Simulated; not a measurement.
Step 3 of the relaxation of Sb on the Si site in alpha cristobalite, charge +1: positions (Å) and forces (eV/Å). All values below come from PBE, PAW (plane waves to 420 eV). 2×2×2 shifted k-points, no spin polarisation. The relaxation began from host sites, with small random moves.

```
96
Lattice="10.1661 0.0000 0.0000 0.0000 10.1661 0.0000 0.0000 0.0000 14.1976" Properties=species:S:1:pos:R:3:forces:R:3 pbc="T T T"
Sb     1.0072     4.0831     1.7707    0.4960   -0.5309   -0.1128
Si     1.5412     1.4148    -0.1140   -0.0577    0.0930    0.4882
Si     3.6629     3.5632     3.6622    0.0161   -0.1043   -0.4295
Si     4.0625     1.0001     5.3733   -0.0736    0.0063   -0.2954
O      0.4841     1.2206     5.8510    0.0214    0.0178    0.0495
O      1.2328     0.5903     1.2608   -0.0036   -0.1840    0.0250
O      1.3991     3.0312     0.3011    0.1420   -0.2659   -0.7533
O      2.0428     3.7459     3.2618    0.5349   -0.1657    0.8758
O      3.0194     1.2911     6.5742   -0.0362   -0.0279    0.1102
O      3.8105     2.0203     4.1146    0.0626    0.1785    0.0958
O      3.9495     4.6023     4.8555    0.0527   -0.0183   -0.0122
O      4.5029     3.8344     2.2829    0.0154    0.0533    0.1655
Si     1.0535     4.0219     8.8702    0.0911    0.0146    0.1064
Si     1.4931     1.4760     7.1091   -0.0233    0.0913   -0.1367
Si     3.6036     3.5827    10.6333   -0.0376    0.3040    0.2575
Si     4.1043     1.0103    12.3635   -0.2651    0.1189    0.2774
O      0.4829     1.1506    12.9093   -0.0991   -0.1008   -0.1983
O      1.2068     0.4595     8.3385   -0.0440   -0.0486    0.0480
O      1.3181     3.0048     7.6320    0.0065   -0.0845   -0.0227
O      2.0766     3.7539    10.1080   -0.0287   -0.0457   -0.0974
O      3.0713     1.2522    13.6226    0.1607   -0.1529   -0.2638
O      3.8080     2.0612    11.1657    0.0490   -0.1371    0.0011
O      3.8352     4.5964    11.8998   -0.0152   -0.1731   -0.1761
O      4.6239     3.8914     9.4122    0.0685    0.0079   -0.0863
Si     1.0609     9.2053     1.7847    0.0584   -0.0423   -0.2737
Si     1.5135     6.7631    -0.0975    0.0452   -0.3289    0.2170
Si     3.6077     8.6556     3.5536    0.0551   -0.0216   -0.1439
Si     4.0706     6.1580     5.3610   -0.0714   -0.0183   -0.2921
O      0.5025     6.2871     5.8358    0.0448   -0.0248    0.1239
O      1.2455     5.8361     1.2863    0.0968    1.2519   -0.3050
O      1.3332     8.2702     0.4539   -0.0369    0.1785    0.1050
O      2.0929     8.8734     2.9894   -0.1103    0.0274   -0.0777
O      3.0291     6.4115     6.5724    0.0693   -0.0099    0.0385
O      3.7595     7.1211     4.0784   -0.0118   -0.0735    0.1338
O      3.8768     9.6572     4.8000    0.0359    0.0581    0.1472
O      4.6225     8.9204     2.3130    0.0089   -0.0030    0.0786
Si     1.0191     9.1015     8.8721    0.1303   -0.0745   -0.0058
Si     1.4999     6.5691     7.1018   -0.1206   -0.0913   -0.1849
Si     3.5802     8.6519    10.6012    0.0573   -0.1857    0.1831
Si     4.0458     6.1292    12.3873    0.0233   -0.1549    0.1709
O      0.4652     6.3224    12.9604   -0.2205    0.0915   -0.1119
O      1.2285     5.5434     8.3273   -0.0024   -0.0030    0.0173
O      1.2928     8.0870     7.6291   -0.0504    0.1469    0.1046
O      2.0433     8.8250    10.1106   -0.0897    0.0482   -0.0838
O      3.0279     6.4548    13.6306   -0.1386    0.0974   -0.0096
O      3.7691     7.1256    11.1489    0.0016    0.2626   -0.2405
O      3.8947     9.6573    11.8428    0.0352    0.0516   -0.0651
O      4.5810     8.9256     9.3582    0.0683    0.0296   -0.1072
Si     6.0562     4.0158     1.7656   -0.1535    0.1659    0.1296
Si     6.5956     1.4720     0.0016    0.1399   -0.0363    0.0942
Si     8.4961     3.5537     3.6471    0.2322    0.2029   -0.3677
Si     9.1171     1.0166     5.3603    0.0724   -0.0147   -0.1073
O      5.5832     1.2064     5.8882    0.1106    0.0135    0.1635
O      6.3200     0.4570     1.2405    0.0278    0.1057   -0.1124
O      6.3891     2.9931     0.5562   -0.0231   -0.0474    0.0107
O      6.9868     3.7525     3.0895    0.1487   -0.0917    0.1688
O      8.1166     1.3021     6.5981   -0.0803   -0.0066    0.0963
O      8.7977     2.0399     4.1162   -0.0760    0.0664    0.0689
O      8.9251     4.6127     4.7890   -0.1398   -0.2606   -0.1288
O      9.4237     3.8201     2.2553   -1.3635   -0.1570    0.4653
Si     6.1494     4.0639     8.8722   -0.0540   -0.0734    0.1270
Si     6.5927     1.5051     7.1344   -0.0731   -0.0087   -0.0911
Si     8.6764     3.5731    10.6472    0.0240    0.1474    0.1834
Si     9.0962     1.0102    12.4011    0.0916    0.0727    0.2371
O      5.6086     1.2028    12.9395   -0.0253   -0.0308   -0.0760
O      6.3049     0.5048     8.3775    0.0014   -0.0202    0.0623
O      6.4203     3.0423     7.6352    0.0086   -0.0662   -0.0443
O      7.1553     3.7823    10.1193    0.0330    0.0015   -0.0291
O      8.1358     1.3122    13.6852   -0.0380    0.0263   -0.0865
O      8.8380     2.0459    11.1840   -0.0169   -0.0239   -0.0544
O      8.9605     4.5730    11.9132   -0.0147    0.0141   -0.1551
O      9.7015     3.8494     9.4215   -0.0432   -0.0344   -0.0090
Si     6.1462     9.1003     1.7752   -0.1052   -0.1053   -0.0265
Si     6.5688     6.5563     0.0010    0.0080   -0.0422    0.0277
Si     8.6898     8.6697     3.5497   -0.0094   -0.2455   -0.1094
Si     9.1323     6.1421     5.3299    0.1585    0.1659   -0.2366
O      5.5947     6.3594     5.8640    0.0409    0.0358    0.0887
O      6.2730     5.5399     1.2445   -0.0354   -0.1773    0.0270
O      6.4009     8.0775     0.5378    0.0113    0.0468    0.0017
O      7.1678     8.8290     3.0070    0.0890    0.0326    0.0662
O      8.1309     6.4274     6.5622   -0.1178    0.0431    0.1282
O      8.8861     7.1272     4.0521    0.0255    0.1100    0.0848
O      8.9569     9.6643     4.8027   -0.0357    0.1108    0.0643
O      9.7084     8.9767     2.3093    0.0882    0.0419    0.0321
Si     6.1194     9.1341     8.8725   -0.0359   -0.0450    0.0056
Si     6.6100     6.6138     7.1119   -0.0458   -0.0716   -0.1035
Si     8.6365     8.6494    10.6365    0.0243   -0.0269    0.2046
Si     9.0916     6.1145    12.4100    0.1446   -0.0770    0.4024
O      5.5590     6.2808    12.9564    0.0802    0.0595   -0.0188
O      6.3384     5.5862     8.3396    0.0142    0.0677   -0.0523
O      6.4291     8.1386     7.6277    0.0411    0.0587    0.0201
O      7.1095     8.8383    10.1260   -0.0127    0.0011   -0.0226
O      8.1057     6.3614    13.6910    0.0616   -0.0469   -0.2376
O      8.8177     7.1228    11.1791   -0.0615    0.0675   -0.0950
O      8.9034     9.6515    11.8937   -0.0379   -0.0324   -0.1003
O      9.6625     8.9193     9.4103    0.0082    0.0249   -0.0302
```

The cell's energy here lies 0.19 eV above the relaxed end, reached after 9 steps.
